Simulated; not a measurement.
## (BaTiO3)1/(NaNbO3)2 cubic perovskite (001) superlattice on SrTiO3 (BaTiO3 and NaNbO3 held in this type, which need not be the stable form; untilted, as the cell's symmetry holds it, where a distortion can lie lower)

A (001) superlattice of 1 unit cells of BaTiO3 and 2 of NaNbO3 (both in the cubic perovskite type), in-plane lattice that of SrTiO3; the cell holds Ba1O9Ti1Na2Nb2 (BaTiO3 and NaNbO3 held in this type, which need not be the stable form; untilted, as the cell's symmetry holds it, where a distortion can lie lower).

Computed with PBE (plane waves to 420 eV, PAW). Spin–orbit coupling is left out; the runs are not spin-polarised. Its k-point mesh 9×9×3, Fermi–Dirac width 0.05 eV.

- period: 12.55 Å
- in-plane lattice vector: 3.936 Å
- strain of bulk BaTiO3 held on this lattice, in plane and along the normal: -2.06 %, then +1.61 %
- strain of bulk NaNbO3 held on this lattice, in plane and along the normal: -1.00 %, then +0.36 %

The atoms and the period are relaxed, with the in-plane lattice held fixed. The relaxed superlattice is polar along the normal: Ti and Nb sit off the planes of their oxygens. Its period is therefore longer than the bulk strains above would give.

```yaml
crystal:
  lattice:
    - [3.93647, 0.00000, 0.00000]
    - [0.00000, 3.93647, 0.00000]
    - [0.00000, 0.00000, 12.55382]
  atoms:
    - { symbol: Ba, position: [0.00000, 0.00000, 0.01114] }
    - { symbol: O, position: [0.50000, 0.50000, 0.01444] }
    - { symbol: Ti, position: [0.50000, 0.50000, 0.16534] }
    - { symbol: O, position: [0.50000, 0.00000, 0.17512] }
    - { symbol: O, position: [0.00000, 0.50000, 0.17512] }
    - { symbol: Na, position: [0.00000, 0.00000, 0.29836] }
    - { symbol: O, position: [0.50000, 0.50000, 0.34205] }
    - { symbol: Nb, position: [0.50000, 0.50000, 0.48653] }
    - { symbol: O, position: [0.50000, 0.00000, 0.51137] }
    - { symbol: O, position: [0.00000, 0.50000, 0.51137] }
    - { symbol: Na, position: [0.00000, 0.00000, 0.63349] }
    - { symbol: O, position: [0.50000, 0.50000, 0.67657] }
    - { symbol: Nb, position: [0.50000, 0.50000, 0.82108] }
    - { symbol: O, position: [0.50000, 0.00000, 0.84422] }
    - { symbol: O, position: [0.00000, 0.50000, 0.84422] }
```
